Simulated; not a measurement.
Reference: BaSnO₃ (Pm-3m), PBEsol with spin-orbit coupling, rigid bands (plane waves, PAW); axes and stresses refer to this cell.

```
BaSnO3
1.0
    4.12190     0.00000     0.00000
    0.00000     4.12190     0.00000
    0.00000     0.00000     4.12190
Ba Sn O
1 1 3
Direct
  0.50000   0.50000   0.50000
  0.00000   0.00000   0.00000
  0.00000   0.50000   0.00000
  0.50000   0.00000   0.00000
  0.00000   0.00000   0.50000
```

The electron conductivity mass is 0.170 mₑ and the Seebeck coefficient, p-type 1e19 cm⁻³ comes out as 532 μV/K. The band gap is 0.86 eV.

Q: Change: biaxial stress xx = yy = 1 GPa (compression positive). What happens to electron conductivity mass, Seebeck coefficient, p-type 1e19 cm⁻³, band gap?

A: electron conductivity mass moves little, to 0.173 mₑ; Seebeck coefficient, p-type 1e19 cm⁻³ moves little, to 531 μV/K; band gap increases to 0.91 eV.

Q: Change: uniaxial stress zz = -1 GPa (compression positive). What happens to electron conductivity mass, Seebeck coefficient, p-type 1e19 cm⁻³, band gap?

A: electron conductivity mass moves little, to 0.168 mₑ; Seebeck coefficient, p-type 1e19 cm⁻³ moves little, to 532 μV/K; band gap drops to 0.83 eV.

Masses are for dilute carriers at 300 K, harmonic means over directions unless an axis is named. Seebeck coefficients are for the stated density at 300 K, with one relaxation time for all states and whether or not that doping can be reached. Stresses and pressures are the targets of the relaxation.  The structure type is held under load, also where the real crystal would transform.
